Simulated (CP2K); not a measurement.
A self-consistent single point of BaSnO3 (Pm-3m, 5 atoms in the cell) with CP2K.

Method: PBEsol, GPW, DZVP-MOLOPT-SR-GTH basis, GTH-PBE potentials (GTH_POTENTIALS) in CP2K 2026.2.

```
CELL_PARAMETERS angstrom
      4.14223     0.00000     0.00000
      0.00000     4.14223     0.00000
      0.00000     0.00000     4.14223
ATOMIC_POSITIONS crystal
  Ba 0.50000 0.50000 0.50000
  Sn 0.00000 0.00000 0.00000
  O  0.00000 0.50000 0.00000
  O  0.50000 0.00000 0.00000
  O  0.00000 0.00000 0.50000
```

Reference input (self-consistent single point, DFT PBE, GPW, DZVP-MOLOPT-SR-GTH basis, GTH-PBE potentials (GTH_POTENTIALS)): CUTOFF = 500 Ry; REL_CUTOFF = 50 Ry; SMEAR/METHOD = FERMI_DIRAC; ELECTRONIC_TEMPERATURE = 580.23 K; KPOINTS/SCHEME = MONKHORST-PACK 4 4 4; GAMMA_CENTERED = T; XC_FUNCTIONAL = PBE; Ba/BASIS_SET = DZVP-MOLOPT-SR-GTH-q10; Ba/POTENTIAL = GTH-PBE-q10; Sn/BASIS_SET = DZVP-MOLOPT-SR-GTH-q4; Sn/POTENTIAL = GTH-PBE-q4; O/BASIS_SET = DZVP-MOLOPT-SR-GTH-q6. This run's input differs from it in these lines:

```diff
@@ -44,3 +44,6 @@
     &XC
-      &XC_FUNCTIONAL PBE
+      &XC_FUNCTIONAL
+        &PBE
+          PARAMETRIZATION PBESOL
+        &END PBE
       &END XC_FUNCTIONAL
```

Output (repeated stretches shortened):

```
 SCF WAVEFUNCTION OPTIMIZATION

  Step     Update method      Time    Convergence         Total energy    Change
     1 NoMix/Diag. 0.30E+00      -     2.27597983       -77.5002028142 -7.75E+01
     2 Broy./Diag. 0.30E+00      -     0.17254005       -73.1031704332  4.40E+00
     3 Broy./Diag. 0.30E+00      -     0.13352883       -76.3274594726 -3.22E+00
     4 Broy./Diag. 0.30E+00      -     0.05548926       -77.1771122784 -8.50E-01
     5 Broy./Diag. 0.30E+00      -     0.03091746       -76.8822853473  2.95E-01
     6 Broy./Diag. 0.30E+00      -     0.00721748       -77.0505282091 -1.68E-01
   [... 5 lines left out ...]
    12 Broy./Diag. 0.30E+00      -     0.00000182       -77.0227740685 -2.25E-06
    13 Broy./Diag. 0.30E+00      -     0.00000012       -77.0227852368 -1.12E-05
    14 Broy./Diag. 0.30E+00      -     0.00000026       -77.0227863294 -1.09E-06
    15 Broy./Diag. 0.30E+00      -     0.00000002       -77.0227865403 -2.11E-07
  *** SCF run converged in    15 steps ***

  Overlap energy of the core charge distribution:               0.00000007363995
  Self energy of the core charge distribution:               -184.27875562097563
  Core Hamiltonian energy:                                     47.37404766392120
  Hartree energy:                                              75.22259192751764
  Exchange-correlation energy:                                -15.34065139768540
  Electronic entropic energy:                                  -0.00001918676247
  Fermi energy:                                                 0.25751970656147

  Total energy:                                               -77.02278654034696
  Total energy (extrapolated to T->0):                        -77.02277694696572

                     Mulliken Population Analysis

   [... lines left out ...]

 STRESS| Analytical stress tensor [bar]
 STRESS|                        x                   y                   z
 STRESS|      x        4.18810032554E+04   2.19297875451E-04   2.19305349765E-04
 STRESS|      y        2.19297875451E-04   4.18807446983E+04   2.19296921608E-04
 STRESS|      z        2.19305349765E-04   2.19296921608E-04   4.18810539359E+04
 STRESS| 1/3 Trace                                             4.18809339632E+04
```

The run converged in 15 iterations. Against the reference run the pressure goes from 7.13 to 4.19 GPa and the gap on the mesh goes from 0.462 to 0.437 eV.

The starting cell comes from a database of computed structures (which also holds hypothetical and non-ambient phases and stackings), without a prior relaxation at this level. Its lattice was rescaled by a random factor within 2.5 % of one. Values carry the incompleteness of an atom-centred basis. The potentials were made for another functional than the one used. With a pressure of about 4 GPa the cell is away from its equilibrium volume at this level.

Cost on one core of a shared machine: roughly 30 s.
